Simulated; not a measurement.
Unnamed-code run on GaN (R3m, 2 atoms in the cell): self-consistent single point

Level of theory: PBE (plane waves, PAW; the unnamed code).

The input file:

Unnamed-code input:
```yaml
crystal:
  lattice:
    - [0.000000, 2.248700, 2.248700]
    - [2.248700, 0.000000, 2.248700]
    - [2.248700, 2.248700, 0.000000]
  atoms:
    - { symbol: Ga, position: [0.006419, 0.006419, 0.006419] }
    - { symbol: N, position: [0.250000, 0.250000, 0.250000] }
basis:
  ecutwfc: 30.9 Ry
kpoints:
  mp_grid:
    grid: [9, 9, 9]
hamiltonian:
  xc: pbe
  pseudopotentials:
    kind: paw
scf:
  occupations:
    method: fermi_dirac
    width: 0.0015 Ry
output:
  forces: true
  eigenvalues: true
  stress: true
```

Log, with long lists cut:

```
WARN dft: RAYON_NUM_THREADS=1 ignored (pool sized by the plan → 1); use --threads N
Pseudopotentials: kind: paw
Pseudopotential: Ga, paw, valence charge 13
Pseudopotential: N, paw, valence charge 5
Crystal: 2 atoms, lattice volume = 22.742 Å³
Basis set: ecut = 420.4159175005146 eV, 459 PW (Γ), exchange–correlation on 48×48×48 points (8 copies of the dense FFT grid, shifted against one another)
Bands: 13, of which v1, the nominal top of the filled ones, is band 9 counted from 1 (8 counted from 0)
Symmetry: 6 space group operations
Space group: R3m (ITA 160), of the structure as read, at distance tolerance 2.8e-5 Å
k-points: 85 of 729 (time reversal used)
Initial density: superposition of atomic densities (neutral atoms: chi_scale 0, normalization atom), corrected by the library's trained network
Initial wavefunctions: pseudopotential atomic-orbital guess
Eigensolver: davidson
Functional: x = pbe(κ = 0.804, μ = 0.2195149727645171), c = pbe(β = 0.06672455060314922)
SCF iter   1: F=—  HF=-4167.875458 eV  |F-HF|=—  |Δ(HF+E_count)|=         —  Δρ=6.44e-4  dr2=2.96e-5  ethr=1.77e-3  ⟨swp⟩=5.1  Hψ=5881  notcnv=0
all-band conjugate gradients solve this SCF's bands
preconditioner: auto → none
SCF iter   2: F=—  HF=-4167.875764 eV  |F-HF|=—  |Δ(HF+E_count)|=   3.06e-4  Δρ=3.45e-4  dr2=8.74e-6  ethr=1.64e-7  ⟨swp⟩=2.8  Hψ=2675  notcnv=0
SCF iter   3: F=—  HF=-4167.875808 eV  |F-HF|=—  |Δ(HF+E_count)|=   4.33e-5  Δρ=1.32e-4  dr2=1.33e-6  ethr=4.86e-8  ⟨swp⟩=2.0  Hψ=1791  notcnv=0
SCF iter   4: F=—  HF=-4167.875816 eV  |F-HF|=—  |Δ(HF+E_count)|=   8.12e-6  Δρ=2.34e-5  dr2=1.00e-7  ethr=7.40e-9  ⟨swp⟩=2.0  Hψ=1870  notcnv=0
iter 5 did not close the SCF: its close was put off for the readings that it lacked (scf_convergence_deferred on its scf_iter line)
SCF iter   5: F=-4167.875816 eV  HF=-4167.875816 eV  |F-HF|=1.33e-9  |Δ(HF+E_count)|=   4.91e-8  Δρ=1.03e-5  dr2=8.87e-9  ethr=5.55e-10  ⟨swp⟩=2.0  Hψ=1870  notcnv=0
SCF iter   6: F=-4167.875816 eV  HF=-4167.875816 eV  |F-HF|=4.91e-11  |Δ(HF+E_count)|=   3.81e-9  Δρ=1.38e-6  dr2=1.57e-10  ethr=4.93e-11  ⟨swp⟩=1.6  Hψ=3643  notcnv=0
SCF 1 converged in 6 iterations: F = -4167.875816 eV  dr2 = 1.57e-10
SCF converged after 6 iterations
Free energy (F): -4167.875816 eV
Harris-Foulkes:  -4167.875816 eV  (|F-HF|=4.91e-11)
Internal energy: -4167.875816 eV  (E = F + TS)
E sigma→0 (E₀):  -4167.875816 eV
Fermi energy:    10.661899 eV
--- Per-component energies (eV) ---
  E_band       = -4.142530
  E_kinetic    = 247.427800
  E_local      = -1945.307739  (includes V_loc(G=0)·N_el)
  E_nonlocal   = 474.323690
  E_hartree    = 895.410322
  E_xc         = -128.929886
  E_vxc        = -134.307866  (∫ρ·V_xc dr)
  E_paw        = -2120.208877  (= ΣΔE_a)
  E_vpaw       = -437.098643  (= ΣTr[D̂ρ^β])
  E_aug_tail   = 0.000103  (compensation charges beyond the density's cutoff)
  E_ewald      = -1590.591230
  E_smearing   = -0.000000  (= −TS)
  E_closure    = -0.000000  (closes the sum)
  Σ components = -4167.875816   (vs F -4167.875816, Δ=0.00e0)
--- Forces (eV/Å), atoms counted from 1 ---
  atom   1  Ga    -0.41495815    -0.41495815    -0.41495815
  atom   2  N      0.41495744     0.41495744     0.41495744
  max |Σ_I F_I| component: 7.10e-7 eV/Å
--- Stress (GPa, compression-positive) ---
        6.567408       2.080954       2.080954
        2.080954       6.567408       2.080954
        2.080954       2.080954       6.567408
  P = ⅓ Tr σ = 6.5674 GPa (65.674 kbar)
  The stress holds the Pulay correction. Without it, at fixed plane waves, as pw.x and ABINIT print it: P = 6.0568 GPa
--- Band table (eV; the first three rows and the last of 85) ---
  k-point 0: bands = ["-6.2480", "-3.7647", "-3.7405", "-3.7405", "-3.4274", "-3.4274", "9.6276", "9.8033", "9.8033", "11.5061", "20.0555", "20.0555", "20.2132"]
  k-point 1: bands = ["-6.1145", "-3.7510", "-3.7250", "-3.6861", "-3.4290", "-3.4287", "8.4900", "9.5165", "9.6831", "12.4971", "19.4643", "20.2158", "20.4286"]
  k-point 2: bands = ["-5.7953", "-3.7136", "-3.6923", "-3.4647", "-3.4263", "-3.4246", "6.4420", "9.1975", "9.3984", "13.6365", "18.6529", "20.3776", "20.7302"]
  k-point 84: bands = ["-5.2879", "-3.6474", "-3.6248", "-3.3972", "-3.3815", "-2.0701", "2.7060", "7.9975", "8.6210", "15.2199", "17.8210", "20.1635", "20.5791"]
```

The run converged in 6 iterations.

The starting cell has typed, rounded lattice constants, without a prior relaxation at this level. Its lattice was rescaled by up to half a per cent. One atom was moved a little off its site on purpose. With a pressure of about 7 GPa the cell is away from its equilibrium volume at this level. The unnamed code's pressure includes its estimate of the finite-basis (Pulay) stress. Without the estimate this run gives 6.06 GPa.
